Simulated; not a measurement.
Checking a run of the unnamed code on CaBr₂ (Pnnm, 6 atoms in the cell). The aim is a self-consistent single point with DFT, PBEsol, plane waves, default PAW files made with PBE.

Cell that was meant: a = 6.5840 Å, b = 6.8710 Å, c = 4.3420 Å, α = 90.00°, β = 90.00°, γ = 90.00°.

Part of the input:

Unnamed-code input:
```yaml
    - { symbol: Ca, position: [0.00000000, 0.00000000, 0.00000000] }
    - { symbol: Ca, position: [0.50000000, 0.50000000, 0.50000000] }
basis:
  ecutwfc: 170.0 eV
kpoints:
  mp_grid: { grid: [3, 3, 4] }
hamiltonian:
```

Output (repeated stretches shortened):

```
   [... lines left out ...]
PAW frozen core: Ca, regenerated for the run's functional, and the local potential with it
Initial density: superposition of atomic densities (neutral atoms: chi_scale 0, normalization atom), corrected by the library's trained network
Initial wavefunctions: pseudopotential atomic-orbital guess
Eigensolver: davidson
Functional: x = pbesol(κ = 0.804, μ = 0.12345679012345678), c = pbesol(β = 0.046)
SCF iter   1: F=—  HF=-14529.697983 eV  |F-HF|=—  |Δ(HF+E_count)|=         —  Δρ=3.65e-2  dr2=1.15e0  ethr=1.77e-3  ⟨swp⟩=9.1  Hψ=2007  notcnv=0
all-band conjugate gradients solve this SCF's bands
preconditioner: auto → Resta (q_TF=auto, 2.157 Å⁻¹)
SCF iter   2: F=—  HF=-14529.235631 eV  |F-HF|=—  |Δ(HF+E_count)|=   4.62e-1  S|Δr|=    0.00e0  Δρ=1.65e-2  dr2=2.08e-1  ethr=1.77e-3  ⟨swp⟩=2.1  Hψ=791  notcnv=0  defer=18
   [... lines left out ...]
SCF iter   5: F=—  HF=-14529.150776 eV  |F-HF|=—  |Δ(HF+E_count)|=   4.39e-3  S|Δr|=    0.00e0  Δρ=4.13e-5  dr2=5.24e-6  ethr=1.04e-7  ⟨swp⟩=2.0  Hψ=552  notcnv=0  defer=19
SCF iter   6: F=—  HF=-14529.150781 eV  |F-HF|=—  |Δ(HF+E_count)|=   4.93e-6  S|Δr|=    0.00e0  Δρ=1.10e-5  dr2=4.66e-7  ethr=1.09e-8  ⟨swp⟩=2.0  Hψ=485  notcnv=0  defer=19
SCF iter   7: F=-14529.150781 eV  HF=-14529.150781 eV  |F-HF|=4.00e-8  |Δ(HF+E_count)|=   3.73e-7  S|Δr|=    0.00e0  Δρ=2.52e-6  dr2=2.04e-8  ethr=2.08e-10  ⟨swp⟩=12.0  Hψ=1726  notcnv=0
SCF 1 converged in 7 iterations: F = -14529.150781 eV  dr2 = 2.04e-8
Stability not checked (fill_not_monotonic)
Free energy (F): -14529.150781 eV
Internal energy: -14529.150781 eV  (E = F + TS)
E sigma→0 (E₀):  -14529.150781 eV
Fermi energy:    4.576414 eV
--- Forces (eV/Å), atoms counted from 1 ---
  atom   1  Br     0.01357949     0.06458121     0.00000000
  atom   2  Br    -0.01357949    -0.06458121     0.00000000
  atom   3  Br     0.01357949    -0.06458121     0.00000000
  atom   4  Br    -0.01357949     0.06458121     0.00000000
   [... lines left out ...]
  atom   6  Ca    -0.00000000     0.00000000     0.00000000
--- Stress (GPa, compression-positive) ---
        0.482470       0.000000       0.000000
        0.000000       0.637799       0.000000
        0.000000       0.000000       0.730296
  P = ⅓ Tr σ = 0.6169 GPa (6.169 kbar)
  The stress holds the Pulay correction. Without it, at fixed plane waves, as pw.x and ABINIT print it: P = -45.4532 GPa
```

Q: Is this run sound? If not, what is wrong?

A: The run is not sound. The fault is a basis or grid far too coarse for these potentials. Far below the cutoff that the potentials were made for, the basis cannot represent the orbitals near the nuclei, and energies, forces and above all the stress go wrong. To fix it, restore the cutoff that the potentials need and check convergence. The run converged in 7 iterations without an error; against the sound input the free energy rises by 2.73 eV/atom, the pressure goes from -0.41 to 0.62 GPa, the largest force goes from 0.092 to 0.066 eV/Å and the gap on the mesh goes from 4.446 to 4.788 eV. At a fixed set of plane waves, without the program's Pulay estimate, the pressure is -45.45 GPa against -0.42 GPa.

An input that runs soundly differs in these lines (not the only fix; some lines may just follow from the change or write a value another way):
```diff
-  ecutwfc: 170.0 eV
+  ecutwfc: 420.0 eV
```

With that input, the run converged in 6 iterations: free energy E − TS (on the zero of these files) -14545.5350 eV; top of the valence band (on the code's own zero) 2.10 eV; gap on the k-point mesh 4.45 eV; pressure -0.41 GPa; largest force (vector length) 0.092 eV/Å (DFT, PBEsol, plane waves, default PAW files made with PBE).

On the sound input: the starting cell comes from a database of published, mostly measured structures (it also holds non-ambient and calculated ones), without a prior relaxation at this level. The unnamed code's pressure includes its estimate of the finite-basis (Pulay) stress.
